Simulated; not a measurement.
The reference is Pt in the fcc (Cu type) structure (space group Fm-3m, No. 225; a = 3.9721 Å; relaxed with 0.1 eV smearing). Axes: x, y, z lie along the cube axes.

(Cell as relaxed with PBE.)

Levels (PAW): PBE (420 eV, no spin-orbit coupling); r2SCAN (500 eV, no spin-orbit coupling).

Each level relaxes its own structure.

| base | PBE | r2SCAN |
|---|---|---|
| volume per atom | 15.67 Å³ | 15.31 Å³ |
| lattice parameter a | 3.972 Å | 3.942 Å |
| band gap | zero | zero |

It is then changed as follows: the cell is compressed by 3.09 % along x with no lateral relaxation, atoms relaxed at fixed cell.

| quantity | PBE | r2SCAN |
|---|---|---|
| energy relative to the base (free energy F) | +15 meV/atom | ___ |
| pressure (mean of the normal stresses, compression positive) | 8.5 GPa | ___ |
| shortest interatomic distance | 2.766 Å | ___ |

Predict the r2SCAN column.


- energy relative to the base (free energy F), r2SCAN: +16 meV/atom
- pressure (mean of the normal stresses, compression positive), r2SCAN: 9.3 GPa
- shortest interatomic distance, r2SCAN: 2.745 Å

PBE's energy relative to the base lies 0.9 meV/atom below r2SCAN's; PBE's pressure lies 0.8 GPa below r2SCAN's; PBE's shortest interatomic distance lies 0.021 Å above r2SCAN's (0.8 %). Neither level is exact; r2SCAN is the comparison here, not a measurement.

The cells carry an imposed strain or load. Stability against distortions was not tested. All final runs are without spin polarisation.
